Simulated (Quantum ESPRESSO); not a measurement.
**Several settings converged on ZnS (R3m, 2 atoms in the cell)**

```xyz
2
Lattice="0.0000 2.7185 2.7185 2.7185 0.0000 2.7185 2.7185 2.7185 0.0000" Properties=species:S:1:pos:R:3 pbc="T T T"
Zn     0.0289     0.0289     0.0289
S      1.3593     1.3593     1.3593
```

Base method: PBE, PSlibrary PAW (PBE) pseudopotentials (plane waves; Quantum ESPRESSO).

Base settings: ecutwfc = 50 Ry; ecutrho = 300 Ry; occupations = smearing; smearing = fd; degauss = 0.00147 Ry; potentials = {Zn: Zn.pbe-dn-kjpaw_psl.1.0.0.UPF, S: S.pbe-n-kjpaw_psl.1.0.0.UPF}; K_POINTS = automatic 3 3 3 0 0 0; conv_thr = 1e-10 Ry.

The count of work is k-points × plane waves × bands × iterations; it is no time. 

**The cutoff for other potential files**

Level: DFT, PBE, plane waves, GBRV 1.5 ultrasoft (PBE) pseudopotentials.

In this ladder: pseudopotentials = {Zn: zn_pbe_v1.uspp.F.UPF, S: s_pbe_v1.4.uspp.F.UPF}. Moved along: ecutrho.

The second cell is the first with its lattice scaled by 0.98.

The mesh stays at the base's, so the ladder's end is converged at best in this setting alone.

Only quantities that move along the ladder and can be compared are tabulated; the gap is left out on so coarse a mesh.

```csv
ecutwfc,free energy less the last step's (meV/atom),energy of the compressed cell less the first (meV/atom),pressure (GPa),largest difference of a force vector from the last step's (eV/Å),count of work / last
22 Ry,8058.86,-349.15,-315.39,0.026,0.11
28 Ry,936.21,20.73,-52.43,0.010,0.15
35 Ry,46.61,31.24,-1.41,0.000,0.21
42 Ry,23.57,30.27,1.57,0.000,0.27
50 Ry,13.54,30.37,1.33,0.000,0.32
60 Ry,9.62,30.17,1.62,0.000,0.46
75 Ry,3.92,30.20,1.43,0.000,0.64
100 Ry,0.00,30.18,1.57,0.000,1.0
```

Coarsest ecutwfc that holds the pressure within 0.5 GPa of the last step, with all finer ones: 42 Ry, at 0.27 of the last step's count of work; the step before is off by 3.0 GPa.

Coarsest ecutwfc that holds the energy of the compressed cell less the first within 0.5 meV/atom of the last step, with all finer ones: 42 Ry, at 0.27 of the last step's count of work; the step before is off by 1.1 meV/atom.

Coarsest ecutwfc that holds the free energy within 5 meV/atom: not settled: the last two steps still differ by 3.9 meV/atom, over half the tolerance, so the ladder does not show it.

At the lowest cutoff the pressure lies 317 GPa under the last step's, the usual sign of Pulay stress in an incomplete plane-wave basis.

**The density cutoff**

The second cell is the first with its lattice scaled by 0.98.

The mesh stays at the base's, so the ladder's end is converged at best in this setting alone.

Only quantities that move along the ladder and can be compared are tabulated; the gap is left out on so coarse a mesh.

```tsv
ecutrho	free energy less the last step's (meV/atom)	energy of the compressed cell less the first (meV/atom)	pressure (GPa)
100 Ry	-35.47	28.96	2.17
150 Ry	-3.23	29.81	0.70
200 Ry	-0.14	29.45	0.71
250 Ry	-0.21	29.45	0.70
300 Ry	-0.01	29.44	0.69
400 Ry	-0.01	29.44	0.69
500 Ry	0.00	29.44	0.69
600 Ry	-0.01	29.44	0.69
800 Ry	0.00	29.44	0.69
```

Coarsest ecutrho that holds the energy of the compressed cell less the first within 0.2 meV/atom of the last step, with all finer ones: 200 Ry; the step before is off by 0.37 meV/atom.

Coarsest ecutrho that holds the free energy within 2 meV/atom of the last step, with all finer ones: 200 Ry; the step before is off by 3.2 meV/atom.

Coarsest ecutrho that holds the pressure within 0.05 GPa of the last step, with all finer ones: 150 Ry; the step before is off by 1.5 GPa.

The energy difference between the two cells stays within 1 meV/atom of the last step's from 100 Ry on, the total only from 200 Ry on: much of the error is common to both cells and cancels.

On the base run: the starting cell has typed, rounded lattice constants, without a prior relaxation at this level. Its lattice was rescaled by up to half a per cent. One atom was moved a little off its site on purpose.
